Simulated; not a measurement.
(Ga,Si)(N,C): Ga3CN3Si

A 16-atom cell of (Ga,Si)(N,C) started in the wurtzite structure, site fractions Ga 0.750, Si 0.250, N 0.750, C 0.250, short-range order -0.11 among the nearest mixed sites (0 is random, a negative value favours unlike neighbours), space group Pc at the end.

The mixing enthalpy is taken against the end members in the wurtzite type (which need not be the stable form of CSi), relaxed in the same cell and mesh.

Calculation: PBE (plane waves to 420 eV, PAW). Scalar-relativistic, without spin–orbit coupling; PBE gaps are too small against experiment. Its k-point mesh 3×4×4, Fermi–Dirac width 0.01 eV.

```
Quantity                                                                                          Result
----------------------------------------------------------  --------------------------------------------
volume per atom                                                                                 11.38 Å³
Ga–N bonds (within 1.22 times the sum of covalent radii)    2.004 Å on average, from 1.914 to 2.145 (18)
N–Si bonds (within 1.22 times the sum of covalent radii)     1.814 Å on average, from 1.795 to 1.836 (6)
C–Ga bonds (within 1.22 times the sum of covalent radii)     1.984 Å on average, from 1.982 to 1.989 (6)
C–Si bonds (within 1.22 times the sum of covalent radii)     1.811 Å on average, from 1.811 to 1.811 (2)
mixing enthalpy per site of the first mixed sublattice                                            16 meV
departure of the mean lattice parameter from Vegard's line                                        -0.2 %
PBE gap over the mesh and listed points off it                                                   2.39 eV
```

```yaml
crystal:
  lattice:
    - [6.40068, 0.00000, 0.01137]
    - [0.00000, 5.50189, 0.00000]
    - [0.00909, 0.00000, 5.17120]
  atoms:
    - { symbol: Si, position: [0.99960, 0.33750, 0.99310] }
    - { symbol: Ga, position: [0.50520, 0.33717, 0.00467] }
    - { symbol: Ga, position: [0.24356, 0.83234, 0.00203] }
    - { symbol: Ga, position: [0.75165, 0.83820, 0.00110] }
    - { symbol: Ga, position: [0.24356, 0.16766, 0.50203] }
    - { symbol: Ga, position: [0.75165, 0.16180, 0.50110] }
    - { symbol: Ga, position: [0.50520, 0.66283, 0.50467] }
    - { symbol: Si, position: [0.99960, 0.66250, 0.49310] }
    - { symbol: N, position: [0.01036, 0.36367, 0.34677] }
    - { symbol: N, position: [0.49295, 0.32511, 0.38394] }
    - { symbol: N, position: [0.22964, 0.82199, 0.38924] }
    - { symbol: C, position: [0.76704, 0.81818, 0.38314] }
    - { symbol: N, position: [0.22964, 0.17801, 0.88924] }
    - { symbol: C, position: [0.76704, 0.18182, 0.88314] }
    - { symbol: N, position: [0.49295, 0.67489, 0.88394] }
    - { symbol: N, position: [0.01036, 0.63633, 0.84677] }
```
